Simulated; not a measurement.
A structure of (Si)3/(Ge)1 zinc blende (110) superlattice on Ge (the substrate's cell is 0.3 % off cubic on its mesh, so the two in-plane strains differ) off equilibrium:

```
CELL_PARAMETERS angstrom
      4.07765     0.00000     0.00000
      0.00000     5.75065     0.00000
      0.00000     0.00000     7.63178
ATOMIC_POSITIONS crystal
  Si 0.00000 0.00000 0.00000
  Si 0.50000 0.25000 0.00000
  Si 0.50000 0.50000 0.24428
  Si 0.00000 0.75000 0.24428
  Si 0.00000 0.00000 0.48857
  Si 0.50000 0.25000 0.48857
  Ge 0.50000 0.50000 0.74428
  Ge 0.00000 0.75000 0.74428
```

The numbers are results of PBE (plane waves to 420 eV, PAW), not measurements. Spin–orbit coupling is left out. Its k-point mesh 8×6×4, Fermi–Dirac width 0.01 eV.

What forces act on the atoms (eV/Å, in the order given), and what is the pressure?


```csv
atom,Fx,Fy,Fz
Si1,0.000,0.641,-0.075
Si2,0.000,-0.641,-0.075
Si3,0.000,0.633,0.000
Si4,0.000,-0.633,0.000
Si5,0.000,0.641,0.075
Si6,0.000,-0.641,0.075
Ge7,0.000,-0.242,0.000
Ge8,0.000,0.242,0.000
```

Pressure: -3.52 GPa.
